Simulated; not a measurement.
Band offsets of InP less GaP at a (001) junction, both in the zinc blende type on the lattice of GaP strained by -3 %, plain interfaces, from a 6/6 superlattice relaxed at PBE. Every level ran on that geometry; hybrids on coarser meshes.

Values marked by level come from PBE (plane waves to 420 eV, PAW); r2SCAN (plane waves to 500 eV, PAW); HSE06 (plane waves to 420 eV, PAW); HSE06 with spin-orbit coupling (plane waves to 420 eV, PAW). Geometries and values that name no level are of the first. Values not marked SOC have no spin–orbit coupling; PBE gaps are too small against experiment. Its k-point mesh 6×6×1, Fermi–Dirac width 0.01 eV. HSE06 ran on meshes of its own (5×5×4, 5×5×3, 5×5×1); its edges and gaps are taken over the mesh and over extra points off it, mostly where PBE has its edges.

| level | valence offset (eV) | conduction offset (eV) | alignment |
|---|---|---|---|
| PBE | +0.43 | -0.57 | type I |
| r2SCAN | +0.43 | -0.37 | type I |
| HSE06 edges, PBE line-up | ? | ? | ? |
| HSE06 | ? | ? | – |
| HSE06+SOC | ? | ? | ? |

**Question.** Complete the blanks.

**Answer.** 
- HSE06 edges, PBE line-up, valence offset (eV): +0.48
- HSE06 edges, PBE line-up, conduction offset (eV): -0.42
- HSE06 edges, PBE line-up, alignment: type I
- HSE06, valence offset (eV): +0.46
- HSE06, conduction offset (eV): -0.43
- HSE06+SOC, valence offset (eV): +0.46
- HSE06+SOC, conduction offset (eV): -0.43
- HSE06+SOC, alignment: type I

Against the last row, PBE's valence offset differs by -0.03 eV and its conduction offset by -0.14 eV (PBE less that row).
